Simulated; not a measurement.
The parent structure is CdTe in the zinc blende structure (space group F-43m, No. 216; a = 6.489 Å). Axes: x, y, z lie along the cube axes.

The values are results of PBEsol, PAW, 420 eV (no SOC), not measurements.

Before the change:

| Quantity | Result |
|---|---|
| Shortest interatomic distance | 2.810 Å |

Modification: tensile biaxial strain of 1.25 % in the plane normal to [111], as in epitaxy on a mismatched substrate; the out-of-plane cell vector and the atoms relax.

Problem. What happens to the in-plane stress, shortest interatomic distance, out-of-plane strain and energy relative to the base?

Solution. The mean in-plane stress (compression positive) comes out as -0.9 GPa; the shortest interatomic distance rises by 0.005 Å, from 2.810 Å to 2.815 Å; the out-of-plane strain is -1.01 %; the energy increases by 2.3 meV/atom.

No phonon test of stability was made.
